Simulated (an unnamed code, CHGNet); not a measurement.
# Na (bcc), {100} plane, cut in the gap of 2.10 Å, slip along <100>

One fault in a tilted periodic cell of 8 layers (16.800 Å high, held); atoms relax along the normal alone, which with the held height raises the peaks somewhat. Slip vector 4.200 Å long. Levels: PBE (unnamed code, plane waves, PAW) and the machine-learned potential CHGNet 0.3.0.

No spin-orbit coupling. By symmetry, slips of x and 1 − x are equivalent; the few mJ/m² between such points in the PBE column are numerical scatter.

```
fraction of slip  CHGNet γ (mJ/m²)  PBE γ (mJ/m²)
----------------  ----------------  -------------
0.000                            0              0
0.083                           14             17
0.167                           43             59
0.250                           75            107
0.333                          102              ?
0.417                          119              ?
0.500                          124            174
0.583                          119              ?
0.667                          102              ?
0.750                           75            103
0.833                           43             56
0.917                           14             15
```

### Question
What belongs in the gaps?

### Answer

- 0.333, PBE γ (mJ/m²): 143
- 0.417, PBE γ (mJ/m²): 166
- 0.583, PBE γ (mJ/m²): 164
- 0.667, PBE γ (mJ/m²): 140

At the PBE peak CHGNet gives 124 mJ/m² against 174 mJ/m² from PBE.
